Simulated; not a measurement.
Start from AlAs in the zinc blende structure (space group F-43m, No. 216; a = 5.675 Å).

Levels (PAW): PBEsol (420 eV, no spin-orbit coupling); HSE06 (420 eV, spin-orbit coupling left out).

Its gap is 1.34 eV with PBEsol and 2.09 eV with HSE06.

Modification: Ga replaces 25.0 % of the Al, ordered in a cell of 8 atoms (starting symmetry P-43m) and fully relaxed.

With PBEsol the gap becomes 1.06 eV.

### Question
If the HSE06 correction stayed the same, what would the HSE06 gap be, and what does the HSE06 run give?

### Answer
A rigid correction of +0.75 eV gives 1.81 eV. The HSE06 run gives 1.91 eV, so the correction itself changes by +0.10 eV.

Single points use the geometry relaxed with PBEsol. The hybrid gap comes from the SCF mesh plus the semilocal run's edge points and a few special points and is an upper bound. Each cell is one ordered arrangement of few atoms, which overstates ordering effects compared with a random alloy. No phonon test of stability was made.
